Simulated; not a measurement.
CaSe, response to strain

The parent structure is CaSe in the rock salt structure (space group Fm-3m, No. 225).

```yaml
crystal:
  lattice:
    - [0.00000, 2.97897, 2.97897]
    - [2.97897, 0.00000, 2.97897]
    - [2.97897, 2.97897, 0.00000]
  atoms:
    - { symbol: Ca, position: [0.00000, 0.00000, 0.00000] }
    - { symbol: Se, position: [0.50000, 0.50000, 0.50000] }
```

Cartesian axes are those of the cell as printed.

Strains are applied to the cell and any free atomic positions relax.

Calculations: PBE (PAW; 420 eV plane waves; scalar-relativistic without spin-orbit coupling).

Notes on the quantities. energy relative to the base: free energy F.

| change | band gap | volume per atom | energy relative to the base |
|---|---|---|---|
| base | 2.08 eV | 26.44 Å³ | 0 meV/atom |
| tensor shear ε_xy = +0.86 % | 2.03 eV | 26.43 Å³ | +0.7 meV/atom |
| tensor shear ε_xy = +1.43 % | 2.00 eV | 26.43 Å³ | +1.8 meV/atom |
| tensor shear ε_xy = +0.57 % | 2.05 eV | 26.44 Å³ | +0.3 meV/atom |
| tensor shear ε_xy = +0.29 % | 2.07 eV | 26.44 Å³ | +0.1 meV/atom |
| tensor shear ε_xy = +2.00 % | 1.96 eV | 26.43 Å³ | +3.6 meV/atom |
| tensor shear ε_xy = +1.71 % | … | 26.43 Å³ | … |
| tensor shear ε_xy = +1.14 % | 2.02 eV | 26.43 Å³ | +1.2 meV/atom |

Some entries are withheld; estimate them.


- tensor shear ε_xy = +1.71 %, band gap: 1.98 eV
- tensor shear ε_xy = +1.71 %, energy relative to the base: +2.6 meV/atom

No phonon test of stability was made.
